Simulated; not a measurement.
Faces of polar orthorhombic HfO2 (a metastable polymorph) in 1x1 cells, as slabs relaxed from ideal cuts; for each face the lowest of the symmetric, stoichiometric cuts and spin starts that were computed. The slabs keep the symmetry of their cuts; real faces may buckle, or reconstruct in larger cells. No spin-orbit coupling, no Hubbard U.

Method: PBE (plane waves to 420 eV, PAW).

| face | cell area (Å²) | outermost plane spacing of the ideal cut (Å) | γ unrelaxed (J/m²) | γ relaxed (J/m²) | ionisation potential, top face (eV) |
|---|---|---|---|---|---|
| (010) | 27.01 | 1.01 | 2.57 | ? | ? |
| (100) (4 Hf–O bonds broke; O ended outermost) | 25.86 | 0.54 | 3.95 | 2.41 | ? |
| (110) | 37.39 | 0.15 | 2.15 | 1.45 | ? |

Some entries are withheld; supply them.


- (010), γ relaxed (J/m²): 1.76
- (010), ionisation potential, top face (eV): 7.52
- (100) (4 Hf–O bonds broke; O ended outermost), ionisation potential, top face (eV): 3.85
- (110), ionisation potential, top face (eV): 6.01
